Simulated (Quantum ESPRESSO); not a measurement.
A user runs Quantum ESPRESSO on ZrSe2 (P-3m1, 3 atoms in the cell) and asks whether the run is sound. The aim is a self-consistent single point with DFT, PBE, plane waves, GBRV 1.5 ultrasoft (PBE) pseudopotentials.

Cell that was meant: a = 3.8706 Å, b = 3.8706 Å, c = 6.4997 Å, α = 90.00°, β = 90.00°, γ = 120.00°.

Part of the input:

```fortran
Se    78.9710  se_pbe_v1.uspp.F.UPF
ATOMIC_POSITIONS {crystal}
Zr    0.000000000    0.000000000    0.000000000
Se    0.667000000    0.333000000    0.756000000
Se    0.333000000    0.667000000    0.244000000
K_POINTS {automatic}
8 8 4  0 0 0
CELL_PARAMETERS {bohr}
   7.314381497     0.000000000     0.000000000
  -3.657190748     6.334441338     0.000000000
   0.000000000     0.000000000    12.282745489
```

The program printed (abridged):

```
     Message from routine setup:
     using ibrav=0 with symmetry is DISCOURAGED, use correct ibrav instead
     G-vector sticks info
   [... lines left out ...]
        k(    2) = (   0.0000000   0.0000000   0.1488751), wk =   0.0156250
        k(    3) = (   0.0000000   0.0000000  -0.2977503), wk =   0.0078125
   [... 75 lines left out ...]

     Dense  grid:    54981 G-vectors     FFT dimensions: (  45,  45,  72)

     Smooth grid:    19459 G-vectors     FFT dimensions: (  30,  30,  50)

     Initial potential from superposition of free atoms

     starting charge      23.9977, renormalised to      24.0000

     negative rho (up, down):  6.232E-02 0.000E+00
     Self-consistent Calculation

     iteration #  1     ecut=    40.00 Ry     beta= 0.70

     Threshold (ethr) on eigenvalues was too large:
     Diagonalizing with lowered threshold

     negative rho (up, down):  6.376E-02 0.000E+00

     total energy              =    -186.59480354 Ry
     estimated scf accuracy    <       0.14784657 Ry

     iteration #  2     ecut=    40.00 Ry     beta= 0.70

     negative rho (up, down):  6.369E-02 0.000E+00

     total energy              =    -186.53571976 Ry
     estimated scf accuracy    <       0.53946888 Ry

     iteration #  3     ecut=    40.00 Ry     beta= 0.70

     negative rho (up, down):  6.404E-02 0.000E+00

     total energy              =    -186.64944389 Ry
     estimated scf accuracy    <       0.05156971 Ry

   [... 7 blocks of this kind left out ...]

     iteration # 11     ecut=    40.00 Ry     beta= 0.70

     negative rho (up, down):  6.453E-02 0.000E+00

     total energy              =    -186.65465661 Ry
     estimated scf accuracy    <          1.6E-10 Ry

     iteration # 12     ecut=    40.00 Ry     beta= 0.70

     negative rho (up, down):  6.453E-02 0.000E+00
     End of self-consistent calculation

     the Fermi energy is     6.3845 ev

!    total energy              =    -186.65465661 Ry
     estimated scf accuracy    <          1.3E-12 Ry
     smearing contrib. (-TS)   =      -0.00001268 Ry
     internal energy E=F+TS    =    -186.65464393 Ry

     convergence has been achieved in  12 iterations

     negative rho (up, down):  6.453E-02 0.000E+00

     Forces acting on atoms (cartesian axes, Ry/au):

     atom    1 type  1   force =     0.00000000    0.00000000    0.00000000
     atom    2 type  2   force =    -0.00038009    0.00021944    0.01326953
     atom    3 type  2   force =     0.00038009   -0.00021944   -0.01326953

     Total force =     0.018776     Total SCF correction =     0.000002

     negative rho (up, down):  6.453E-02 0.000E+00
          total   stress  (Ry/bohr**3)                   (kbar)     P=      -26.52
  -0.00021237  -0.00000105   0.00000393          -31.24       -0.15        0.58
  -0.00000105  -0.00021359  -0.00000227           -0.15      -31.42       -0.33
   0.00000393  -0.00000227  -0.00011496            0.58       -0.33      -16.91

   JOB DONE.
```

Is this run sound? If not, what is wrong?

The results can be used. The input holds a symmetry setting or precision that does not fit the structure (positions typed to 3 decimals), which can do harm: the symmetry that a program finds or is told must be the symmetry of the typed structure; rounding, a loose tolerance or a wrong group changes the k-points, forces and stress that it works with. Here the rounding lowered the symmetry from P-3m1 to C2/m (4 operations instead of 12), so the run needed 78 k-points instead of 35, and small in-plane forces and shear stresses appeared that the true symmetry forbids. The main results barely moved. The run converged in 12 iterations, and against the sound input the free energy is nearly the same (within 1 meV/atom), the pressure hardly changes (-2.68 to -2.65 GPa), the largest force hardly changes (0.348 to 0.341 eV/Å) and the gap on the mesh moves little (0.507 to 0.505 eV).

An input that runs soundly differs in these lines (not the only fix; some lines may just follow from the change or write a value another way):
```diff
-Se    0.667000000    0.333000000    0.756000000
-Se    0.333000000    0.667000000    0.244000000
+Se    0.666666667    0.333333333    0.755880000
+Se    0.333333333    0.666666667    0.244120000
-   7.314381497     0.000000000     0.000000000
-  -3.657190748     6.334441338     0.000000000
+   7.314382160     0.000000000     0.000000000
+  -3.657191080     6.334440764     0.000000000
```

With that input, the run converged in 12 iterations: free energy E − TS -2539.5655 eV; top of the valence band (on the code's own zero) 6.13 eV; gap on the k-point mesh 0.51 eV; pressure -2.68 GPa; largest force (vector length) 0.348 eV/Å (DFT, PBE, plane waves, GBRV 1.5 ultrasoft (PBE) pseudopotentials).

On the sound input: the starting cell comes from a database of computed structures (which also holds hypothetical and non-ambient phases and stackings), without a prior relaxation at this level. Its lattice was rescaled by a random factor within 2.5 % of one.
